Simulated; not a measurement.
Worked example: self-consistent single point of MoIr (P-6m2, 2 atoms in the cell) in the unnamed code.

Method of the run: LDA (PW92) with spin-orbit coupling, PAW files made with PBE (plane waves; the unnamed code).

```
MoIr
1.0
    2.79205     0.00000     0.00000
   -1.39603     2.41799     0.00000
    0.00000     0.00000     4.46992
Mo Ir
1 1
Direct
  0.00000   0.00000   0.00000
  0.33333   0.66667   0.50000
```

Reference input (self-consistent single point, DFT, LDA (PW92), plane waves, PAW files made with PBE): kpoints.mp_grid.grid = 18 18 10; hamiltonian.xc = lda; hamiltonian.pseudopotentials = {kind: paw} (the program's default PAW files); scf.occupations.method = fermi_dirac; scf.occupations.width = 0.05 eV. This run's input differs from it in these lines:

Unnamed-code input:
```diff
@@ -13,3 +13,6 @@
   xc: lda
-  pseudopotentials: { paw: { folder: ./paw }, kind: paw }
+  pseudopotentials: { paw: { folder: ./paw }, kind: paw_fr }
+magnetization:
+  noncollinear: true
+  spin_orbit: true
 scf:
```

Output, abridged:

```
SCF iter   1: F=—  HF=-16540.650690 eV  |F-HF|=—  |Δ(HF+E_count)|=         —  Δρ=9.48e-2  dr2=3.76e0  dr2_m=0.00e0 (ungated)  ethr=3.10e-3  |M|=0.00e0 ∫|m|=0.00e0 μB  |m|>n=0.0e0 m-floor=0.0e0 τ_xc=0.0e0  β_m=0.30  ⟨swp⟩=6.4  Hψ=39807  notcnv=0  defer=50
all-band conjugate gradients solve this SCF's bands
preconditioner: auto → none
   [... lines left out ...]
SCF iter   8: F=—  HF=-16539.604892 eV  |F-HF|=—  |Δ(HF+E_count)|=   2.91e-6  Δρ=5.60e-5  dr2=1.51e-6  dr2_m=0.00e0 (ungated)  ethr=5.95e-9  |M|=0.00e0 ∫|m|=0.00e0 μB  |m|>n=0.0e0 m-floor=0.0e0 τ_xc=0.0e0  β_m=0.63  ⟨swp⟩=2.0  Hψ=14938  notcnv=0  defer=459
SCF iter   9: F=-16539.604891 eV  HF=-16539.604891 eV  |F-HF|=2.00e-9  |Δ(HF+E_count)|=   2.00e-7  Δρ=6.58e-6  dr2=5.97e-9  dr2_m=0.00e0 (ungated)  ethr=3.23e-10  |M|=0.00e0 ∫|m|=0.00e0 μB  |m|>n=0.0e0 m-floor=0.0e0 τ_xc=0.0e0  ⟨swp⟩=7.2  Hψ=36354  notcnv=0
SCF 1 converged in 9 iterations: F = -16539.604891 eV  dr2 = 5.97e-9
Magnetization: |M| = 0.0000 μB,  M = (+0.0000, +0.0000, +0.0000) μB
Absolute magnetization: 0.0000 μB (∫|m|)
  site 0: m = (+0.0000, +0.0000, +0.0000) μB, |m| = 0.0000 μB  (R = 1.14 Å)
  site 1: m = (+0.0000, +0.0000, +0.0000) μB, |m| = 0.0000 μB  (R = 1.14 Å)
Free energy (F): -16539.604891 eV
Internal energy: -16539.591638 eV  (E = F + TS)
E sigma→0 (E₀):  -16539.598265 eV
Entropy (-TS):   -0.013253 eV (-6.627 meV/atom)
Fermi energy:    22.414301 eV
--- Forces (eV/Å), atoms counted from 1 ---
  atom   1  Mo     0.00000000     0.00000000     0.00000000
  atom   2  Ir     0.00000000    -0.00000000     0.00000000
--- Stress (GPa, compression-positive) ---
      -16.777555       0.000000       0.000000
       -0.000000     -16.777555       0.000000
        0.000000       0.000000     -15.266139
  P = ⅓ Tr σ = -16.2737 GPa (-162.737 kbar)
  The stress holds the Pulay correction. Without it, at fixed plane waves, as pw.x and ABINIT print it: P = -16.3938 GPa
```

The run converged in 9 iterations. Against the reference run the pressure goes from -16.48 to -16.27 GPa.

The starting cell comes from a database of computed structures (which also holds hypothetical and non-ambient phases and stackings), without a prior relaxation at this level. With a pressure of about -16 GPa the cell is away from its equilibrium volume at this level. The unnamed code's pressure includes its estimate of the finite-basis (Pulay) stress.
